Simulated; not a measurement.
```xyz
19
Lattice="17.0000 0.0000 0.0000 0.0000 16.5000 0.0000 0.0000 0.0000 6.0818" Properties=species:S:1:pos:R:3 pbc="T T T"
Cu     5.6757     8.2500     4.0782
Cu     6.3247     6.9941     6.0818
Cu     6.3247     9.5059     6.0818
Cu     7.0878     5.8040     2.0036
Cu     6.9707     8.2500     2.0350
Cu     7.0878    10.6960     2.0036
Cu     7.7353     6.9255     4.0467
Cu     7.7353     9.5745     4.0467
Cu     8.5000     5.7381     6.0818
Cu     8.5000     8.2500     0.0000
Cu     8.5000    10.7619     0.0000
Cu     9.2647     6.9255     2.0350
Cu     9.2647     9.5745     2.0350
Cu     9.9122     5.8040     4.0782
Cu    10.0293     8.2500     4.0467
Cu     9.9122    10.6960     4.0782
Cu    10.6753     6.9941     0.0000
Cu    10.6753     9.5059     0.0000
Cu    11.3243     8.2500     2.0036
```

The numbers are results of PBE (plane waves to 420 eV, PAW), not measurements. Mesh 1×1×10. No spin polarisation. Isolated but for its images some 11 Å away. A model structure. Only distortions within the start's symmetry and period were free. Buckling under compression is shut out by symmetry and the short period.

**Question.** Say what this body is, and give its properties.

**Answer.** Bare Cu wire along [111], 19 atoms a period. An idealised model, cut from the bulk lattice.
| Quantity | Value |
|---|---|
| largest distance between nuclei across the axis | 5.65 Å |
| energy over the bulk Cu | +728 meV/atom |
| PBE gap | none (under 0.01 eV) |
| work function (PBE) | 4.39 eV |
| axial stiffness dF/dε | 60 nN |
